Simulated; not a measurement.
## SiS2 (Ibam, No. 72)

The numbers are results of rVV10 (PAW), not measurements.

Settings: plane-wave cutoff 520 eV, 8×8×8 k mesh, Fermi–Dirac smearing 0.01 eV, scalar-relativistic PAW data made under PBE.

Cell: relaxed at this level.

For SiS2 (Ibam, No. 72), the volume per atom is 24.35 Å³/atom, the bulk modulus is 14.5 GPa and the band gap is 2.45 eV (indirect). The smallest direct gap on the k points sampled comes out as 2.78 eV and the Γ–Γ gap is 3.91 eV. The pressure derivative B′ of the bulk modulus is 8.5.

Note: the bulk modulus comes from volumes at which shape and atoms were relaxed.

The computed numbers hold no vibrational or temperature effects.
